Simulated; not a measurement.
Cell and atoms of liquid or glassy (it is in mid-quench) Si₄₈Ge₂₄: The frame is taken from the quench, at a set temperature of 765 K (mean kinetic temperature of the ramp that ends there 798 K), run with the CHGNet potential and a short-range wall. The volume is set by the preparation, not predicted. It is a model cell: composition and starting density were chosen by hand, and all elements were melted together. Levels lie close to the Fermi energy in this frame, and no moments were tried. The stretch lasted under a few ps.

```
CELL_PARAMETERS angstrom
     11.73665     0.00000     0.00000
      0.00000    11.73665     0.00000
      0.00000     0.00000    11.73665
ATOMIC_POSITIONS crystal
  Si 0.27496 0.60906 0.59966
  Si 0.23296 0.23647 0.28087
  Si 0.40134 0.08485 0.09048
  Si 0.43356 0.53597 0.23617
  Si 0.99147 0.10816 0.25199
  Si 0.22397 0.37554 0.95285
  Si 0.00698 0.40987 0.63519
  Si 0.28712 0.74416 0.00040
  Si 0.72040 0.43997 0.80279
  Si 0.31433 0.43384 0.79044
  Si 0.86511 0.14980 0.75752
  Si 0.40940 0.10343 0.81318
  Si 0.01528 0.84111 0.90034
  Si 0.73174 0.25137 0.53195
  Si 0.16747 0.51480 0.43023
  Si 0.59979 0.79428 0.08660
  Si 0.99497 0.20770 0.42783
  Si 0.71307 0.74171 0.71192
  Si 0.27337 0.93794 0.02802
  Si 0.74455 0.58604 0.31046
  Si 0.53418 0.51600 0.41527
  Si 0.94674 0.53463 0.28225
  Si 0.15383 0.44828 0.23324
  Si 0.67344 0.86497 0.55332
  Si 0.14060 0.52699 0.71817
  Si 0.73854 0.78005 0.35770
  Si 0.21448 0.02794 0.83671
  Si 0.32744 0.87136 0.35898
  Si 0.73870 0.04616 0.58783
  Si 0.82658 0.32957 0.35889
  Si 0.97070 0.53683 0.47880
  Si 0.47915 0.84209 0.51065
  Si 0.59105 0.58799 0.76294
  Si 0.14453 0.64895 0.12943
  Si 0.09302 0.51379 0.99274
  Si 0.10811 0.22847 0.59902
  Si 0.30205 0.28021 0.10142
  Si 0.83292 0.33435 0.66931
  Si 0.07532 0.92630 0.07463
  Si 0.99614 0.05857 0.65136
  Si 0.14036 0.69601 0.87921
  Si 0.81504 0.14011 0.99679
  Si 0.72721 0.47024 0.48240
  Si 0.54956 0.60674 0.09396
  Si 0.47196 0.63033 0.56589
  Si 0.66683 0.91545 0.22571
  Si 0.55288 0.10362 0.94559
  Si 0.00935 0.12231 0.03802
  Ge 0.27291 0.67812 0.30427
  Ge 0.38456 0.94021 0.68096
  Ge 0.14484 0.19299 0.90574
  Ge 0.89877 0.01769 0.45046
  Ge 0.83273 0.55042 0.96687
  Ge 0.44649 0.18842 0.35575
  Ge 0.77480 0.99137 0.86837
  Ge 0.96764 0.73678 0.11520
  Ge 0.57978 0.86304 0.87470
  Ge 0.76379 0.08283 0.18617
  Ge 0.68543 0.29842 0.19882
  Ge 0.26970 0.35028 0.44680
  Ge 0.35317 0.26585 0.68746
  Ge 0.47538 0.36659 0.16023
  Ge 0.92985 0.82780 0.33467
  Ge 0.97765 0.31337 0.18667
  Ge 0.43294 0.58591 0.92823
  Ge 0.71797 0.49810 0.13006
  Ge 0.46529 0.97055 0.25518
  Ge 0.50786 0.32935 0.53757
  Ge 0.82052 0.75709 0.87649
  Ge 0.09596 0.88680 0.71833
  Ge 0.56778 0.32605 0.93480
  Ge 0.21641 0.80290 0.55609
```

Level of theory: PBE, scalar-relativistic without spin-orbit coupling (plane waves to 420 eV, PAW). Sampling: one k-point at (1/4, 1/4, 1/4); Fermi-Dirac width 0.1 eV; no spin polarisation. One k-point is coarse where levels lie close to the Fermi energy, as here: forces can move by some tenths of an eV/Å on a denser mesh.

Problem. What static pressure (without the ions' kinetic part) does the frame have on this sampling and cutoff?

Solution. -0.75 GPa

Problem. Predict the force on each atom.

Solution. 
| atom | Fx | Fy | Fz |
|---|---|---|---|
| Si1 | -0.53 | -0.09 | -0.97 |
| Si2 | -0.20 | -0.57 | 0.04 |
| Si3 | -0.21 | 0.09 | -0.39 |
| Si4 | -0.89 | 2.08 | 1.71 |
| Si5 | -0.08 | -0.53 | -0.38 |
| Si6 | -0.29 | -0.31 | -0.42 |
| Si7 | 0.62 | -0.50 | -0.89 |
| Si8 | 0.93 | -1.09 | -0.05 |
| Si9 | -0.34 | -0.49 | 1.08 |
| Si10 | 0.27 | 0.98 | 0.50 |
| Si11 | -0.94 | 0.20 | 0.37 |
| Si12 | -0.70 | -0.20 | -1.18 |
| Si13 | -1.31 | 0.12 | 0.20 |
| Si14 | -1.36 | -0.75 | -1.40 |
| Si15 | -0.11 | 2.30 | 0.37 |
| Si16 | 0.02 | 0.67 | -1.23 |
| Si17 | -0.45 | 0.44 | -0.23 |
| Si18 | -0.81 | 0.06 | -0.30 |
| Si19 | -0.38 | 0.89 | -0.99 |
| Si20 | 0.16 | -0.11 | 0.63 |
| Si21 | 0.10 | -0.53 | 0.23 |
| Si22 | 0.10 | -0.41 | -0.25 |
| Si23 | -0.14 | -0.17 | -0.13 |
| Si24 | 0.01 | -0.94 | -0.59 |
| Si25 | 0.94 | 1.07 | 1.62 |
| Si26 | -1.05 | 0.65 | 0.66 |
| Si27 | 1.34 | -1.77 | 0.36 |
| Si28 | -0.19 | -0.24 | 1.25 |
| Si29 | 0.74 | 1.08 | 0.26 |
| Si30 | 0.18 | 0.11 | 0.45 |
| Si31 | 0.08 | -0.12 | 0.49 |
| Si32 | -0.82 | -0.67 | 0.37 |
| Si33 | -1.04 | 0.72 | -1.10 |
| Si34 | 1.75 | 0.10 | 0.52 |
| Si35 | -1.56 | 0.46 | -0.24 |
| Si36 | 0.52 | 0.64 | -0.28 |
| Si37 | 0.67 | -1.45 | 0.45 |
| Si38 | -0.39 | 0.32 | 2.02 |
| Si39 | -0.29 | 0.52 | 0.01 |
| Si40 | 0.64 | -0.29 | -1.36 |
| Si41 | -0.14 | -2.23 | -0.78 |
| Si42 | -0.03 | 0.67 | -0.02 |
| Si43 | 0.28 | 0.77 | -0.29 |
| Si44 | -0.05 | -0.25 | 0.18 |
| Si45 | 0.76 | 0.43 | 1.05 |
| Si46 | -0.51 | -1.07 | 0.54 |
| Si47 | 0.35 | 0.17 | 0.31 |
| Si48 | 0.07 | -0.49 | 0.62 |
| Ge49 | -0.05 | -1.34 | -0.36 |
| Ge50 | 0.35 | -0.58 | -0.11 |
| Ge51 | -1.04 | 1.44 | 0.19 |
| Ge52 | 0.25 | -0.10 | 0.55 |
| Ge53 | 1.04 | -0.13 | -1.14 |
| Ge54 | -0.22 | 0.39 | -0.24 |
| Ge55 | -0.52 | -0.50 | -0.16 |
| Ge56 | -1.00 | 0.85 | 0.78 |
| Ge57 | 0.08 | -0.02 | -0.12 |
| Ge58 | 1.20 | 0.92 | 0.33 |
| Ge59 | -0.15 | -0.66 | -0.04 |
| Ge60 | 0.81 | -1.39 | 0.80 |
| Ge61 | 0.22 | -0.27 | -0.60 |
| Ge62 | 0.46 | -2.30 | -0.58 |
| Ge63 | 1.21 | 0.11 | -0.14 |
| Ge64 | 0.07 | 0.71 | -0.17 |
| Ge65 | -0.21 | 0.20 | -1.14 |
| Ge66 | -0.15 | -0.03 | -0.27 |
| Ge67 | 0.65 | 1.15 | -0.21 |
| Ge68 | 0.09 | -0.35 | -0.76 |
| Ge69 | 0.48 | 0.04 | 0.89 |
| Ge70 | 0.42 | 0.80 | -0.30 |
| Ge71 | 0.11 | -0.03 | -0.14 |
| Ge72 | 0.22 | 0.79 | 0.12 |
(forces in eV/Å)
